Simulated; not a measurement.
O on the P site (O_P) in zinc-blende BP: one set of geometries, relaxed with PBE, evaluated (PAW, plane waves to 420 eV, 500 eV under r2SCAN) with PBE, r2SCAN.

Details: 64-site cell; 2×2×2 shifted k-points; start: the P site; charged states image-corrected; energies good to tenths of an eV; flagged in the runs: a strain field that reaches the edge of the cell.

| quantity | PBE | r2SCAN |
|---|---|---|
| host gap (eV) | 1.25 | 1.42 |
| ε(+1/0) above the VBM (eV) | 0.43 | 0.44 |
| neutral formation energy against O2 molecule in a box, black phosphorus (eV) | 1.22 | 1.25 |
| largest moment on one atom at charge 0 (μB) | 0.22 | 0.26 |

PBE narrows the gap by 0.17 eV against r2SCAN, while the (+1/0) level stays at the same height above the valence-band maximum within the accuracy of these runs.

The program is a first-principles code.
